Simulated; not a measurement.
# SrTe: band gap against strain

SrTe (rock salt, Fm-3m, 36.046 Å³/atom at rest, cube axes along x, y and z) under a strain ε along a cube axis (axis z), the other axes held. PBEsol in a plane-wave DFT program (PAW, default set), 420 eV, 9×9×9 Γ-centred mesh, Fermi-Dirac smearing 0.05 eV; ions are relaxed within the symmetry of each cell. Gaps are the smallest over the k-mesh and a band path, without spin-orbit coupling; in all rows the valence edge lies at Γ and the conduction edge at about 1.0 Å⁻¹ from Γ.

Here s stands for strain and Eg for gap.

```csv
strain (%),gap (eV)
-3.00,?
-1.50,1.51
-1.00,1.53
-0.50,1.55
0.00,1.57
```

Fit Eg of the 4 rows that show it with a straight line. Means: s -0.75000, Eg 1.540. About the means, the sum of products is 0.050000 and the sum of squares of s is 1.2500; the slope is their ratio. Least squares gives Eg = 1.570 + 0.0400·s. Residuals (row less fit): 0.000, 0.000, 0.000, 0.000; standard error 0.000 (degrees of freedom: 2). Over these rows the gap moves by 4.0 ± 0.3 eV per unit strain.

Problem. What does the fit predict for Eg at s = -3.00, and how far is the calculated value from it?

Solution. Eg = 1.570 + 0.0400 × (-3.0) = 1.450 eV. The calculation gives 1.44 eV, about 0.01 eV below the prediction. Rounding of the gaps to 0.01 eV, carried through the fit, can by itself give a difference of this size, so it shows no clear departure from the straight line. The row lies outside the fitted rows, so this is an extrapolation. The fitted rows scatter only by rounding.

Spin-orbit coupling is left out, which can shift this property for SrTe. Rows are the converged runs of the series near zero and its far end; series whose fitted rows scatter by over a few per cent of the range, as at a crossing or softening among them, aren't shown in this form. Most that stay on the fit to the last digits aren't either.
